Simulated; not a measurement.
Output of an unnamed-code run (abridged):

```
WARN the atoms were moved onto the symmetric positions of the space group found under crystal.symmetry.tolerance 1.0e-5 (fractional …
WARN dft: RAYON_NUM_THREADS=1 ignored (pool sized by the plan → 1); use --threads N
Pseudopotentials: kind: paw
Pseudopotential: Y, paw, valence charge 11
Pseudopotential: B, paw, valence charge 3
Crystal: 3 atoms, lattice volume = 36.446 Å³
Basis set: ecut = 420 eV, 733 PW (Γ), exchange–correlation on 48×48×54 points (8 copies of the dense FFT grid, shifted against one another)
Bands: 13, of which v1, the nominal top of the filled ones, is band 9 counted from 1 (8 counted from 0)
Symmetry: 24 space group operations
Space group: P6/mmm (ITA 191), of the structure as read, at distance tolerance 3.3e-5 Å
k-points: 40 of 384
PAW frozen core: Y, regenerated for the run's functional, and the local potential with it
PAW frozen core: B, regenerated for the run's functional, and the local potential with it
Initial density: superposition of atomic densities (chi_scale 0.1, normalization cell, long waves kept (reshape's long-wave potential 0.00 eV rms))
Initial wavefunctions: pseudopotential atomic-orbital guess
Eigensolver: davidson
Functional: x = pbesol(κ = 0.804, μ = 0.12345679012345678), c = pbesol(β = 0.046)
SCF iter   1: F=—  HF=-4102.627435 eV  |F-HF|=—  |Δ(HF+E_count)|=         —  Δρ=4.12e-2  dr2=1.09e0  ethr=3.10e-3  ⟨swp⟩=4.9  Hψ=2517  notcnv=0
all-band conjugate gradients solve this SCF's bands
preconditioner: auto → none
SCF iter   2: F=—  HF=-4102.414366 eV  |F-HF|=—  |Δ(HF+E_count)|=   2.13e-1  Δρ=2.29e-2  dr2=3.10e-1  ethr=3.10e-3  ⟨swp⟩=1.9  Hψ=933  notcnv=0
SCF iter   3: F=—  HF=-4102.329607 eV  |F-HF|=—  |Δ(HF+E_count)|=   8.48e-2  Δρ=1.59e-3  dr2=9.86e-4  ethr=1.82e-3  ⟨swp⟩=2.0  Hψ=848  notcnv=0
SCF iter   4: F=—  HF=-4102.329726 eV  |F-HF|=—  |Δ(HF+E_count)|=   1.19e-4  Δρ=4.56e-4  dr2=1.26e-4  ethr=5.80e-6  ⟨swp⟩=2.2  Hψ=1054  notcnv=0
SCF iter   5: F=—  HF=-4102.329702 eV  |F-HF|=—  |Δ(HF+E_count)|=   2.38e-5  Δρ=6.25e-5  dr2=7.85e-7  ethr=7.39e-7  ⟨swp⟩=2.5  Hψ=772  notcnv=0
SCF iter   6: F=—  HF=-4102.329702 eV  |F-HF|=—  |Δ(HF+E_count)|=   2.87e-7  Δρ=1.76e-5  dr2=2.88e-7  ethr=5.88e-10  ⟨swp⟩=6.0  Hψ=2463  notcnv=0
SCF iter   7: F=-4102.329702 eV  HF=-4102.329702 eV  |F-HF|=6.23e-10  |Δ(HF+E_count)|=   8.10e-8  Δρ=2.19e-6  dr2=1.30e-9  ethr=5.88e-10  ⟨swp⟩=2.9  Hψ=1826  notcnv=0
SCF 1 converged in 7 iterations: F = -4102.329702 eV  dr2 = 1.30e-9
SCF converged after 7 iterations
Free energy (F): -4102.329702 eV
Harris-Foulkes:  -4102.329702 eV  (|F-HF|=6.23e-10)
Internal energy: -4102.299862 eV  (E = F + TS)
E sigma→0 (E₀):  -4102.314782 eV
Entropy (-TS):   -0.029840 eV (-9.947 meV/atom)
Fermi energy:    11.825173 eV
--- Per-component energies (eV) ---
  E_band       = -41.287286
  E_kinetic    = 414.259024
  E_local      = -474.607574  (includes V_loc(G=0)·N_el)
  E_nonlocal   = 43.483402
  E_hartree    = 151.725477
  E_xc         = -243.671129
  E_vxc        = -283.640856  (∫ρ·V_xc dr)
  E_paw        = -2913.525935  (= ΣΔE_a)
  E_vpaw       = -44.231846  (= ΣTr[D̂ρ^β])
  E_aug_tail   = 0.000036  (compensation charges beyond the density's cutoff)
  E_ewald      = -1080.141359
  E_core_change = 0.178195  (= ΣΔE_core)
  E_smearing   = -0.029840  (= −TS)
  E_closure    = 0.000000  (closes the sum)
  Σ components = -4102.329702   (vs F -4102.329702, Δ=0.00e0)
--- Forces (eV/Å), atoms counted from 1 ---
  atom   1  Y     -0.00000000    -0.00000000     0.00000000
   [... zero for the other atoms too ...]
  max |Σ_I F_I| component: 9.25e-17 eV/Å
--- Stress (GPa, compression-positive) ---
       -4.489744       0.000000      -0.000000
       -0.000000      -4.489744       0.000000
       -0.000000       0.000000      -4.365985
  P = ⅓ Tr σ = -4.4485 GPa (-44.485 kbar)
  The stress holds the Pulay correction. Without it, at fixed plane waves, as pw.x and ABINIT print it: P = -4.5244 GPa
--- Band table (eV; the first three rows and the last of 40) ---
  k-point 0: bands = ["-29.1177", "-9.2904", "-8.7597", "-8.7597", "1.2319", "10.6496", "11.1939", "11.1939", "11.1972", "17.1465", "17.2294", "17.2294", "17.6295"]
  k-point 1: bands = ["-29.1144", "-9.3771", "-8.7551", "-8.7551", "1.5753", "9.1778", "11.3824", "11.3824", "12.6174", "16.0405", "16.0405", "16.6239", "16.6239"]
  k-point 2: bands = ["-29.1080", "-9.5432", "-8.7458", "-8.7458", "2.3868", "7.6129", "11.8718", "11.8718", "14.1681", "14.9406", "14.9406", "15.4509", "15.4509"]
  k-point 39: bands = ["-28.9599", "-9.5908", "-9.3103", "-9.2828", "4.5255", "5.5800", "8.6681", "10.7824", "11.1565", "17.6571", "18.9314", "19.2317", "19.4417"]
```

The structure:

```
CELL_PARAMETERS angstrom
      3.30084     0.00000     0.00000
     -1.65042     2.85861     0.00000
      0.00000     0.00000     3.86250
ATOMIC_POSITIONS crystal
  Y  0.00000 0.00000 0.00000
  B  0.33333 0.66667 0.50000
  B  0.66667 0.33333 0.50000
```

What input produced this log?

Other spellings and defaults could give the same log, and not every line can be read from it. The input that was run (DFT, PBEsol, plane waves, PAW files made with PBE):

Unnamed-code input:
```yaml
# YB2
crystal:
  lattice:
    - [3.30084000, 0.00000000, 0.00000000]
    - [-1.65042000, 2.85861100, 0.00000000]
    - [0.00000000, 0.00000000, 3.86250000]
  atoms:
    - { symbol: Y, position_ang: [0.00000000, 0.00000000, 0.00000000] }
    - { symbol: B, position_ang: [-0.00000165, 1.90574162, 1.93125000] }
    - { symbol: B, position_ang: [1.65042165, 0.95286938, 1.93125000] }
basis:
  ecutwfc: 420.0
kpoints:
  mp_grid: { grid: [8, 8, 6] }
hamiltonian:
  xc: pbesol
  pseudopotentials: { paw: { folder: ./paw }, kind: paw }
scf:
  occupations: { method: fermi_dirac, width: 0.1 }
output:
  forces: true
  eigenvalues: true
  stress: true
```

The starting cell comes from a database of computed structures (which also holds hypothetical and non-ambient phases and stackings), without a prior relaxation at this level. With a pressure of about -4 GPa the cell is away from its equilibrium volume at this level. The unnamed code's pressure includes its estimate of the finite-basis (Pulay) stress.

The unnamed code is a quantum-chemistry and plane-wave program.
